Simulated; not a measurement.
## Effect of biaxial strain +0.83 %, plane normal [111], relaxed out of plane on Be2C

Start from Be2C (space group Fm-3m, No. 225; a = 4.328 Å). Axes: x, y, z lie along the cube axes.

The change: tensile biaxial strain of 0.83 % in the plane normal to [111], as in epitaxy on a mismatched substrate; the out-of-plane cell vector and the atoms relax.

Computed with an electronic-structure code, PBE, PAW, cutoff 420 eV, without spin-orbit coupling. k-mesh 13×13×13 (Γ-centred); smearing 0.05 eV (Fermi–Dirac).

| quantity | base | changed | shift |
|---|---|---|---|
| volume per atom | 6.76 Å³ | 6.85 Å³ | +0.097 Å³ |
| space group | Fm-3m (No. 225) | R-3m (No. 166) | – |
| shortest interatomic distance | 1.874 Å | 1.868 Å | -0.006 Å |
| energy relative to the base (free energy F) | 0 meV/atom | +1.5 meV/atom | +1.5 meV/atom |
| pressure (mean of the normal stresses, compression positive) | -0.01 GPa | -2.77 GPa | -2.766 GPa |
| band gap | 1.17 eV | 1.14 eV | -0.03 eV |
| gap character | – | indirect, Γ → F | – |
| smallest direct gap | 4.14 eV | 4.02 eV | -0.12 eV |
| electron mass | 0.69 mₑ along k, 0.23 mₑ across (at X) | 0.63 mₑ along k, 0.23 mₑ across (at X) | – |
| hole mass | – | 0.15 mₑ out of plane, 0.68 mₑ in plane (at Γ) | – |
| valence-band top at Γ (three highest levels, from the VBM) | 0.00, 0.00, 0.00 eV | 0.00, -0.03, -0.03 eV | – |
| out-of-plane strain | – | -0.23 % | – |
| ratio −ε⊥/ε∥ | – | 0.28 | – |
| mean in-plane stress (compression positive) | – | -4.2 GPa | – |

Final structure (turned so that z lies along the plane normal):

```yaml
crystal:
  lattice:
    - [3.08611, 0.00000, 0.00000]
    - [1.54306, 2.67265, 0.00000]
    - [1.54306, -0.89088, 2.49329]
  atoms:
    - { symbol: Be, position: [0.50040, 0.24980, 0.74940] }
    - { symbol: Be, position: [0.49960, 0.75020, 0.25060] }
    - { symbol: C, position: [0.00000, 0.00000, 0.00000] }
```

Cost of the whole job for the changed cell (relaxation, final SCF and bands): roughly 25 core-seconds.

Effective masses come from finite differences of ±0.01 Å⁻¹. Along k means along the line from Γ to the band edge. No phonon test of stability was made. k-point labels follow each cell's own Brillouin zone.
